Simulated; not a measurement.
Start of a relaxation of SrTiO3/KTaO3 cubic perovskite (001) superlattice K3Sr5Ta4Ti4O24 on SrTiO3, with like interfaces (untilted and non-polar, as the cell's symmetry holds it, where a distortion can lie lower):

```yaml
crystal:
  lattice:
    - [3.93647, 0.00000, 0.00000]
    - [0.00000, 3.93647, 0.00000]
    - [0.00000, 0.00000, 32.02682]
  atoms:
    - { symbol: Sr, position: [0.00000, 0.00000, 0.00000] }
    - { symbol: O, position: [0.50000, 0.50000, 0.00000] }
    - { symbol: Ti, position: [0.50000, 0.50000, 0.06146] }
    - { symbol: O, position: [0.50000, 0.00000, 0.06146] }
    - { symbol: O, position: [0.00000, 0.50000, 0.06146] }
    - { symbol: Sr, position: [0.00000, 0.00000, 0.12291] }
    - { symbol: O, position: [0.50000, 0.50000, 0.12291] }
    - { symbol: Ti, position: [0.50000, 0.50000, 0.18437] }
    - { symbol: O, position: [0.50000, 0.00000, 0.18437] }
    - { symbol: O, position: [0.00000, 0.50000, 0.18437] }
    - { symbol: Sr, position: [0.00000, 0.00000, 0.24582] }
    - { symbol: O, position: [0.50000, 0.50000, 0.24582] }
    - { symbol: Ti, position: [0.50000, 0.50000, 0.30728] }
    - { symbol: O, position: [0.50000, 0.00000, 0.30728] }
    - { symbol: O, position: [0.00000, 0.50000, 0.30728] }
    - { symbol: Sr, position: [0.00000, 0.00000, 0.36874] }
    - { symbol: O, position: [0.50000, 0.50000, 0.36874] }
    - { symbol: Ti, position: [0.50000, 0.50000, 0.43019] }
    - { symbol: O, position: [0.50000, 0.00000, 0.43019] }
    - { symbol: O, position: [0.00000, 0.50000, 0.43019] }
    - { symbol: Sr, position: [0.00000, 0.00000, 0.49165] }
    - { symbol: O, position: [0.50000, 0.50000, 0.49165] }
    - { symbol: Ta, position: [0.50000, 0.50000, 0.55430] }
    - { symbol: O, position: [0.50000, 0.00000, 0.55430] }
    - { symbol: O, position: [0.00000, 0.50000, 0.55430] }
    - { symbol: K, position: [0.00000, 0.00000, 0.61814] }
    - { symbol: O, position: [0.50000, 0.50000, 0.61814] }
    - { symbol: Ta, position: [0.50000, 0.50000, 0.68198] }
    - { symbol: O, position: [0.50000, 0.00000, 0.68198] }
    - { symbol: O, position: [0.00000, 0.50000, 0.68198] }
    - { symbol: K, position: [0.00000, 0.00000, 0.74582] }
    - { symbol: O, position: [0.50000, 0.50000, 0.74582] }
    - { symbol: Ta, position: [0.50000, 0.50000, 0.80967] }
    - { symbol: O, position: [0.50000, 0.00000, 0.80967] }
    - { symbol: O, position: [0.00000, 0.50000, 0.80967] }
    - { symbol: K, position: [0.00000, 0.00000, 0.87351] }
    - { symbol: O, position: [0.50000, 0.50000, 0.87351] }
    - { symbol: Ta, position: [0.50000, 0.50000, 0.93735] }
    - { symbol: O, position: [0.50000, 0.00000, 0.93735] }
    - { symbol: O, position: [0.00000, 0.50000, 0.93735] }
```

Level of theory: PBE (plane waves to 420 eV, PAW). No spin–orbit coupling; the runs are not spin-polarised. Its k-point mesh 9×9×1, Fermi–Dirac width 0.05 eV.

Held fixed: cell quantities a, b, angles; free forces relaxed under 0.02 eV/Å.

What does it relax into, and how much energy is released?

The energy falls by 0.461 eV, and the end has space group P4/mmm, which the start had and the run cannot lower.

```yaml
crystal:
  lattice:
    - [3.93647, 0.00000, 0.00000]
    - [0.00000, 3.93647, 0.00000]
    - [0.00000, 0.00000, 32.11933]
  atoms:
    - { symbol: Sr, position: [0.00000, 0.00000, 0.00365] }
    - { symbol: O, position: [0.50000, 0.50000, 0.99794] }
    - { symbol: Ti, position: [0.50000, 0.50000, 0.06273] }
    - { symbol: O, position: [0.50000, 0.00000, 0.06023] }
    - { symbol: O, position: [0.00000, 0.50000, 0.06023] }
    - { symbol: Sr, position: [0.00000, 0.00000, 0.12435] }
    - { symbol: O, position: [0.50000, 0.50000, 0.12207] }
    - { symbol: Ti, position: [0.50000, 0.50000, 0.18495] }
    - { symbol: O, position: [0.50000, 0.00000, 0.18400] }
    - { symbol: O, position: [0.00000, 0.50000, 0.18400] }
    - { symbol: Sr, position: [0.00000, 0.00000, 0.24582] }
    - { symbol: O, position: [0.50000, 0.50000, 0.24582] }
    - { symbol: Ti, position: [0.50000, 0.50000, 0.30670] }
    - { symbol: O, position: [0.50000, 0.00000, 0.30765] }
    - { symbol: O, position: [0.00000, 0.50000, 0.30765] }
    - { symbol: Sr, position: [0.00000, 0.00000, 0.36730] }
    - { symbol: O, position: [0.50000, 0.50000, 0.36957] }
    - { symbol: Ti, position: [0.50000, 0.50000, 0.42892] }
    - { symbol: O, position: [0.50000, 0.00000, 0.43141] }
    - { symbol: O, position: [0.00000, 0.50000, 0.43141] }
    - { symbol: Sr, position: [0.00000, 0.00000, 0.48800] }
    - { symbol: O, position: [0.50000, 0.50000, 0.49371] }
    - { symbol: Ta, position: [0.50000, 0.50000, 0.55640] }
    - { symbol: O, position: [0.50000, 0.00000, 0.55367] }
    - { symbol: O, position: [0.00000, 0.50000, 0.55367] }
    - { symbol: K, position: [0.00000, 0.00000, 0.61979] }
    - { symbol: O, position: [0.50000, 0.50000, 0.61852] }
    - { symbol: Ta, position: [0.50000, 0.50000, 0.68297] }
    - { symbol: O, position: [0.50000, 0.00000, 0.68217] }
    - { symbol: O, position: [0.00000, 0.50000, 0.68217] }
    - { symbol: K, position: [0.00000, 0.00000, 0.74582] }
    - { symbol: O, position: [0.50000, 0.50000, 0.74582] }
    - { symbol: Ta, position: [0.50000, 0.50000, 0.80868] }
    - { symbol: O, position: [0.50000, 0.00000, 0.80947] }
    - { symbol: O, position: [0.00000, 0.50000, 0.80947] }
    - { symbol: K, position: [0.00000, 0.00000, 0.87185] }
    - { symbol: O, position: [0.50000, 0.50000, 0.87313] }
    - { symbol: Ta, position: [0.50000, 0.50000, 0.93525] }
    - { symbol: O, position: [0.50000, 0.00000, 0.93798] }
    - { symbol: O, position: [0.00000, 0.50000, 0.93798] }
```
